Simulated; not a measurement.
Functionals compared on H on the unreconstructed (0001) surface of MoP (top plane Mo), one in a 2x2 cell, started at the site 'bridge Mo-Mo (span 3.2 Å)', in the program (plane waves, PAW). The structure was relaxed with PBE, in which H slid off the bridge into a threefold hollow (three Mo at 2.02 Å), so all values are for the hollow; the other rows are single points on it, each with its references at the same level. Adsorption energies are against the clean slab and half an H2 molecule (negative: bound). Cutoff 420 eV (500 eV for r2SCAN).

Set-up: 29 atoms, 9.4 Å thick at the start under the adsorbate (thin: gaps and levels are the slab's own); mesh 5x5x1; 0.1 eV smearing; dipole correction on; 12 atoms held, the rest relaxed; symmetry of the start imposed; no spin, no spin-orbit, no U, no dispersion correction.

```tsv
functional	adsorption energy (eV)	work function of the top face (eV)	change of the work function (eV)	rough cost of the single point
PBE	-0.83	4.21	0.08	–
RPBE	(withheld)	(withheld)	(withheld)	around 110 core-seconds (rough)
```

Q: Some entries are withheld; supply them.

A: 
- RPBE, adsorption energy (eV): -0.69
- RPBE, work function of the top face (eV): 4.04
- RPBE, change of the work function (eV): 0.07

The program is a quantum-chemistry and plane-wave code.
